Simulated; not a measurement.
The parent structure is AlAs in the zinc blende structure (space group F-43m, No. 216; a = 5.6779 Å).

Level of theory: DFT with r2SCAN, PAW potentials and a 500 eV plane-wave cutoff, scalar-relativistic without spin-orbit coupling.

Base values:

```
Item                                     Result
-------------------  --------------------------
Lattice parameter a                     5.678 Å
Gap character                   indirect, Γ → X
Hole mass            0.14, 0.48, 0.48 mₑ (at Γ)
```

Perturbation: cell and atoms relaxed at a pressure of 1.8 GPa.

Q: How does this affect the lattice parameter a, gap character, hole mass and mean gap deformation potential ΔEg/Δln V?

A: The lattice parameter a decreases by 0.043 Å (5.678 Å → 5.635 Å); the gap character remains indirect, Γ → X; the hole mass (degenerate bands, along [100]) goes from 0.14, 0.48, 0.48 mₑ (at Γ) to 0.15, 0.47, 0.47 mₑ (at Γ); the mean gap deformation potential ΔEg/Δln V amounts to +1.5 eV.

Load acts through the strain it causes; cell and atoms are relaxed under it. Effective masses come from finite differences of ±0.01 Å⁻¹. Stability against distortions was not tested.
